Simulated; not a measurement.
**Worked energetics: beta-cristobalite SiO2(100) with geminal silanols**

System: beta-cristobalite SiO2(100) with geminal silanols in a 10.3 x 10.3 Å surface cell, sampled on 1x1x1. Computed with PBE-D3(BJ) (plane waves to 420 eV, PAW). The slab states were run without spin polarisation. Energies are electronic; tops by NEB or saddle search, between relaxed ends that need not be the lowest states, on an unconverged cell and mesh. A partial Hessian shows a single imaginary mode at the top, within the atoms moved.

Elementary step: the surface fragment of TMG exchanges a second ligand with a neighbouring O-H group, starting from the surface left by an earlier step (TMG exchanges a ligand with a surface O-H group and alkane forms), after CH4 has left.

Total energies of the cell in eV (only differences have meaning):

```
state               energy (eV)
------------------  -----------
start                -25905.080
top of the barrier   -25904.152
end                  -25905.424
```

### Question
Work out the barrier, the reaction energy, the back barrier, the rate at 573 K and the temperature at which it reaches one per second, for an assumed prefactor of 1e13 per second.

### Answer
Barrier = -25904.152 - (-25905.080) = 0.93 eV. Reaction energy = -25905.424 - (-25905.080) = -0.34 eV. Back barrier = -25904.152 - (-25905.424) = 1.27 eV.
With an assumed prefactor of 1e13 per second, the rate at 573 K (kT = 0.0494 eV) is 1e13 x exp(-0.93 / 0.0494) = about 10^4.8 per second, and it reaches one per second at T = 0.93 / (8.617e-5 x ln 1e13) = about 360 K. A hydrogen atom moves in this step, so zero-point energy and tunnelling, left out here, usually make it faster, above all at low temperature.

Here TMG is trimethylgallium. The cristobalite slab is an idealised model of a hydroxylated silica surface, not a relaxed bulk phase.
